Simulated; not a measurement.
# Effect of pressure 0.9 GPa on MnSi

Start from MnSi (space group P2_13, No. 198; a = 4.5603 Å; ferromagnetic).

It is then changed as follows: cell and atoms relaxed at a pressure of 0.9 GPa.

Computed with DFT with r2SCAN, PAW potentials and a 500 eV plane-wave cutoff, no SOC, earlier PAW set. k-mesh 10×10×10 (Γ-centred); smearing 0.05 eV (Fermi–Dirac).

```csv
quantity,base,changed,shift
volume per atom,11.85 Å³,11.80 Å³,-0.057 Å³
lattice parameter a,4.560 Å,4.553 Å,-0.007 Å
shortest interatomic distance,2.321 Å,2.318 Å,-0.003 Å
enthalpy H = E + PV relative to the base's energy,–,+0.07 eV/atom,–
band gap,zero,zero,–
magnetic state,ferromagnetic,ferromagnetic,–
largest site moment,2.19 μB,2.18 μB,-0.01 μB
```

Final structure:

```
CELL_PARAMETERS angstrom
      4.55301     0.00000     0.00000
      0.00000     4.55301     0.00000
      0.00000     0.00000     4.55301
ATOMIC_POSITIONS crystal
  Mn 0.13922 0.13922 0.13922
  Mn 0.63922 0.36078 0.86078
  Mn 0.86078 0.63922 0.36078
  Mn 0.36078 0.86078 0.63922
  Si 0.84530 0.84530 0.84530
  Si 0.34530 0.65470 0.15470
  Si 0.15470 0.34530 0.65470
  Si 0.65470 0.15470 0.34530
```

Cost of the whole job for the changed cell (relaxation, final SCF and bands): about 11 core-minutes (a rough figure).

The magnetic state is the one reached from the starting moments; the real material's order can differ, and small cells can't hold many antiferromagnetic ones. Load acts through the strain it causes; cell and atoms are relaxed under it. Stability against distortions was not tested.
